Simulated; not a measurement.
The parent structure is MgO in the rock salt structure (space group Fm-3m, No. 225; a = 4.2537 Å).

Level of theory: PBE (PAW, no spin-orbit coupling).

Its conduction minimum is a single valley at Γ with mass 0.34 mₑ.

Modification: electron doping at 2.0×10^22 cm⁻³ (0.385 per cell), with a uniform compensating background at fixed cell and a 300 K Fermi–Dirac width.

**Question.** Where would a parabolic band put the Fermi level, and where does the calculation put it?

**Answer.** k_F = (3π²n)^(1/3) = 0.840 Å⁻¹, so ħ²k_F²/2m = 8.0 eV above the band edge at zero temperature. The calculation gives 3.45 eV (to 0.05 eV): the band is strongly non-parabolic or higher valleys fill at this density.

Charged cell with a jellium background: band edges are those of the host's band count, energies are not comparable with the neutral cell, and many-body gap narrowing is missing. Band values are those at the edges of the band gap. Masses are band curvatures over ±0.01 Å⁻¹ around the edge. No symmetry-breaking start was tried, so stability is untested.
